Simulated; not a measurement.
WSi2, element substitutions

The reference is WSi$_{2}$ (space group I4/mmm, No. 139; a = 3.2123 Å, c = 7.8058 Å).

Each row replaces one element on all its sites; cell and atoms are relaxed.

All numbers come from r2SCAN/PAW, scalar-relativistic without spin-orbit coupling, earlier PAW set.

```tsv
case	lattice parameter a	c/a ratio
base	3.212 Å	2.430
Si → C	3.035 Å	1.974
Si → Ge	3.323 Å	2.462
Si → Os	3.199 Å	2.760
Si → Co	3.043 Å	2.628
```

Other magnetic orders, which the real material may have, were not ruled out. No phonon test of stability was made. As relaxed here, WC2, Os2W and Co2W are hypothetical phases, not in the database extracts checked. Spin-polarised in the final run: Co2W; the other runs are not. WC2 changed shape or symmetry markedly on relaxing and may have left the parent's structure type.
